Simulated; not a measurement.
Mn$_{2}$CoS$_{4}$ (space group I-4, No. 82; ferrimagnetic)

```
CELL_PARAMETERS angstrom
     -2.52037     2.52037     4.90842
      2.52037    -2.52037     4.90842
      2.52037     2.52037    -4.90842
ATOMIC_POSITIONS crystal
  Mn 0.50000 0.50000 0.00000
  Mn 0.75000 0.25000 0.50000
  Co 0.00000 0.00000 0.00000
  S  0.36093 0.37983 0.48401
  S  0.89582 0.87692 0.51599
  S  0.62017 0.10418 0.98110
  S  0.12308 0.63907 0.01890
```

The values are results of PBEsol/PAW, without spin-orbit coupling, not measurements. k-mesh 12×12×12 (Γ-centred); smearing 0.05 eV (Fermi–Dirac).

```yaml
volume_per_atom: 17.82 Å³
density: 3.96 g/cm³
band_gap: zero
magnetic_state: ferrimagnetic
total_energy: -2338.979 eV/atom (σ→0; compares only within this code and set-up)
```

The crystal is hypothetical: a defect-chalcopyrite prototype filled with these elements and relaxed. The magnetic state is the one reached from the starting moments; other orders or spin states may lie lower, and small cells can't hold many antiferromagnetic ones. No phonon test of stability was made. Seeded moments were not kept for the base.
